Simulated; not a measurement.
The parent structure is SrO in the rock salt structure (space group Fm-3m, No. 225; a = 5.195 Å). Axes: x, y, z lie along the cube axes.

Method: PBE (PAW; 420 eV plane waves; no spin-orbit coupling).

Before the change:

The pressure comes out as 0.00 GPa. The valley order is X along ⟨100⟩ 3.33 eV; Γ 3.79 eV.

The change: uniaxial strain ε_zz = +3.00 %, all other strain components held at zero; the atoms relax in the strained cell.

What happens to the pressure?

The pressure (mean of the normal stresses, compression positive) goes from zero to -2.19 GPa.

Predict the new valley order.

The valley order (the lowest conduction-band minima on the path, energy above the VBM, named in the base's zone) becomes X along [100] 3.28 eV; X along [001] 3.38 eV; Γ 3.54 eV (base: X along ⟨100⟩ 3.33 eV; Γ 3.79 eV).

The levels and masses belong to the bands next to the band gap. Stability against distortions was not tested.
